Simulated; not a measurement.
Defect migration in KCl (Fm-3m): K vacancy, charge state -1. The step: a nearby K atom hops onto the vacant site; the atom moves 4.30 Å along (0.00, -0.48, -0.48) of the unit cell; the moving atom starts with neighbours 2 Cl at 3.13, Cl at 3.20, Cl at 3.21, Cl at 3.26, Cl at 3.27 Å and ends with 2 Cl at 3.13, 2 Cl at 3.20, 2 Cl at 3.26 Å. DFT values are from the program (plane-wave PAW, 420 eV unless said) in a cell of 64 host sites, spin-restricted, static, with no finite-size correction. The charge state is imposed; whether it is stable for some Fermi level was not computed. Forms of the defect that were not tried may lie lower. For the PBE band: the saddle point's order was not checked, and it lies on a symmetry element of the cell, where a band can be held.

```csv
Level,Forward barrier (eV),Cost of the band or of the saddle's single point
"CHGNet universal potential (has no charge state), its own band",0.59,-
"PBE, the Γ point alone, band relaxed",0.64,roughly 17 core-minutes
"PBE, a 2×2×2 k-point mesh shifted by half a step, same geometries",0.65,around 5 core-minutes (rough)
```

The program is a quantum-chemistry and plane-wave code.
